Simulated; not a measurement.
**A computed series for Al: response to strain**

Take Al in the fcc (Cu type) structure (space group Fm-3m, No. 225; a = 4.0412 Å; relaxed with 0.1 eV smearing) as the base. Axes: x, y, z lie along the cube axes.

Strains are applied to the cell and any free atomic positions relax; under biaxial strain the out-of-plane vector relaxes too.

Method: PBE, PAW, cutoff 420 eV, scalar-relativistic without spin-orbit coupling.

Notes on the quantities. pressure: mean of the normal stresses, compression positive; energy relative to the base: free energy F.

| variant | out-of-plane strain | pressure | energy relative to the base |
|---|---|---|---|
| base | – | 0.0 GPa | 0 meV/atom |
| biaxial strain −2.50 %, plane normal [111], relaxed out of plane | +2.39 % | 2.5 GPa | +8.6 meV/atom |
| biaxial strain −1.67 %, plane normal [111], relaxed out of plane | +1.68 % | 1.5 GPa | +3.6 meV/atom |
| biaxial strain −1.25 %, plane normal [111], relaxed out of plane | +1.29 % | 1.0 GPa | +1.9 meV/atom |
| biaxial strain +0.42 %, plane normal [111], relaxed out of plane | -0.43 % | … | +0.2 meV/atom |
| biaxial strain +0.83 %, plane normal [111], relaxed out of plane | -0.85 % | -0.6 GPa | +0.8 meV/atom |
| biaxial strain +1.25 %, plane normal [111], relaxed out of plane | … | -0.9 GPa | … |
| biaxial strain +1.67 %, plane normal [111], relaxed out of plane | -1.64 % | -1.1 GPa | +3.0 meV/atom |
| biaxial strain +2.08 %, plane normal [111], relaxed out of plane | -1.99 % | -1.4 GPa | +4.6 meV/atom |
| biaxial strain +2.50 %, plane normal [111], relaxed out of plane | -2.33 % | -1.7 GPa | +6.6 meV/atom |

Q: Some entries are withheld; estimate them.

A: 
- biaxial strain +0.42 %, plane normal [111], relaxed out of plane, pressure: -0.3 GPa
- biaxial strain +1.25 %, plane normal [111], relaxed out of plane, out-of-plane strain: -1.26 %
- biaxial strain +1.25 %, plane normal [111], relaxed out of plane, energy relative to the base: +1.7 meV/atom

Whether these cells are dynamically stable was not tested.
